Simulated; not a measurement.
```yaml
crystal:
  lattice:
    - [7.59097, 0.00000, 0.00000]
    - [0.00000, 7.15444, 0.00000]
    - [0.00000, 0.00000, 20.46964]
  atoms:
    - { symbol: Cd, position: [0.99531, 0.00637, 0.00162] }
    - { symbol: S, position: [0.99075, 0.37227, 0.00128] }
    - { symbol: Cd, position: [0.67136, 0.50637, 0.00162] }
    - { symbol: S, position: [0.67592, 0.87227, 0.00128] }
    - { symbol: Cd, position: [0.49750, 0.00642, 0.09878] }
    - { symbol: S, position: [0.49091, 0.37440, 0.09910] }
    - { symbol: Cd, position: [0.16917, 0.50642, 0.09878] }
    - { symbol: S, position: [0.17576, 0.87440, 0.09910] }
    - { symbol: Cd, position: [0.99887, 0.00592, 0.19742] }
    - { symbol: S, position: [0.99059, 0.37461, 0.19699] }
    - { symbol: Cd, position: [0.66779, 0.50592, 0.19742] }
    - { symbol: S, position: [0.67608, 0.87461, 0.19699] }
    - { symbol: Cd, position: [0.49934, 0.00549, 0.29545] }
    - { symbol: S, position: [0.49026, 0.37431, 0.29561] }
    - { symbol: Cd, position: [0.16733, 0.50549, 0.29545] }
    - { symbol: S, position: [0.17641, 0.87431, 0.29561] }
    - { symbol: Cd, position: [0.99934, 0.00549, 0.39401] }
    - { symbol: S, position: [0.99026, 0.37431, 0.39384] }
    - { symbol: Cd, position: [0.66733, 0.50549, 0.39401] }
    - { symbol: S, position: [0.67641, 0.87431, 0.39384] }
    - { symbol: Cd, position: [0.49887, 0.00592, 0.49204] }
    - { symbol: S, position: [0.49059, 0.37461, 0.49247] }
    - { symbol: Cd, position: [0.16779, 0.50592, 0.49204] }
    - { symbol: S, position: [0.17608, 0.87461, 0.49247] }
    - { symbol: Cd, position: [0.99750, 0.00642, 0.59067] }
    - { symbol: S, position: [0.99091, 0.37440, 0.59036] }
    - { symbol: Cd, position: [0.66917, 0.50642, 0.59067] }
    - { symbol: S, position: [0.67576, 0.87440, 0.59036] }
    - { symbol: Cd, position: [0.49531, 0.00637, 0.68784] }
    - { symbol: S, position: [0.49075, 0.37227, 0.68818] }
    - { symbol: Cd, position: [0.17136, 0.50637, 0.68784] }
    - { symbol: S, position: [0.17592, 0.87227, 0.68818] }
    - { symbol: Cd, position: [0.00836, 0.99100, 0.78975] }
    - { symbol: Se, position: [0.99524, 0.36923, 0.79136] }
    - { symbol: Cd, position: [0.65830, 0.49100, 0.78975] }
    - { symbol: Se, position: [0.67143, 0.86923, 0.79136] }
    - { symbol: Cd, position: [0.50836, 0.99100, 0.89971] }
    - { symbol: Se, position: [0.49524, 0.36923, 0.89810] }
    - { symbol: Cd, position: [0.15830, 0.49100, 0.89971] }
    - { symbol: Se, position: [0.17143, 0.86923, 0.89810] }
```

Method: PBE (plane waves to 420 eV, PAW). No spin–orbit coupling; PBE gaps are too small against experiment. Its k-point mesh 3×4×1, Fermi–Dirac width 0.01 eV.

**Question.** This cell holds two materials in layers. Name them, and give its gap.

**Answer.** A (11-20) superlattice of 8 layers of CdS and 2 of CdSe (both in the wurtzite type), in-plane lattice that of CdSe; the cell holds Cd20S16Se4.
The strain of bulk CdS held on this lattice, in plane and along the normal is +4.44 and +4.77 %, then -4.11 % and the PBE gap of the superlattice over the mesh and listed points off it comes out as 0.68 eV.
